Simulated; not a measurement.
The parent structure is CaS in the rock salt structure (space group Fm-3m, No. 225; a = 5.712 Å). Axes: x, y, z lie along the cube axes.

Level of theory: Kohn–Sham DFT with the PBE functional, run with PAW and 420 eV plane waves, without spin-orbit coupling.

For the base:

Valley order: X along ⟨100⟩ 2.38 eV
Valence-band top at Γ: 0.00, 0.00, 0.00 eV
Smallest direct gap: 3.18 eV

One thing is altered: uniaxial strain ε_zz = +2.00 %, all other strain components held at zero, atoms relaxed at fixed cell.

Task: How does this affect the valley order, valence-band top at Γ, stress and smallest direct gap?

Result: The valley order (the lowest conduction-band minima on the path, energy above the VBM, named in the base's zone) changes from X along ⟨100⟩ 2.38 eV to X along [100] 2.42 eV; X along [001] 2.43 eV; the valence-band top at Γ (three highest levels, from the VBM) becomes 0.00, 0.00, -0.01 eV (base: 0.00, 0.00, 0.00 eV); the stress (xx, yy, zz, yz, xz, xy; compression positive) amounts to (-0.47, -0.47, -2.18, 0.00, 0.00, 0.00) GPa; the smallest direct gap is nearly the same (3.18 eV against 3.17 eV).

No phonon test of stability was made.
